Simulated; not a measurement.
**Effect of biaxial strain −1.00 %, plane normal [001], relaxed out of plane on NaCl**

Base system: NaCl in the rock salt structure (space group Fm-3m, No. 225; a = 5.696 Å). Axes: x, y, z lie along the cube axes.

Perturbation: compressive biaxial strain of 1.00 % in the plane normal to [001], as in epitaxy on a mismatched substrate; the out-of-plane cell vector and the atoms relax.

Calculations: DFT with PBE, PAW potentials and a 420 eV plane-wave cutoff, no spin-orbit coupling. Γ-centred 10×10×10 mesh, Fermi–Dirac width 0.05 eV.

Space group: I4/mmm (No. 139) (base Fm-3m (No. 225))
Energy relative to the base (free energy F): +0.8 meV/atom
Band gap: 5.04 eV (base 5.00 eV)
Gap character: direct at Γ (base direct at Γ)
Electron mass: 0.40 mₑ (at Γ) (base 0.40 mₑ (at Γ))
Hole mass: 0.64 mₑ out of plane, 2.9 mₑ in plane (at Γ)
Valence-band top at Γ (three highest levels, from the VBM): 0.00, -0.01, -0.01 eV (base 0.00, 0.00, 0.00 eV)
Out-of-plane strain: +0.51 %
Ratio −ε⊥/ε∥: 0.51
Mean in-plane stress (compression positive): +0.6 GPa

Final structure (turned so that z lies along the plane normal):

```yaml
crystal:
  lattice:
    - [3.98708, 0.00000, 0.00000]
    - [0.00000, 3.98708, 0.00000]
    - [1.99354, -1.99354, 2.86231]
  atoms:
    - { symbol: Na, position: [0.00000, 0.00000, 0.00000] }
    - { symbol: Cl, position: [0.50000, 0.50000, 0.00000] }
```

Effective masses come from finite differences of ±0.01 Å⁻¹. Whether these cells are dynamically stable was not tested. k-point labels follow each cell's own Brillouin zone.
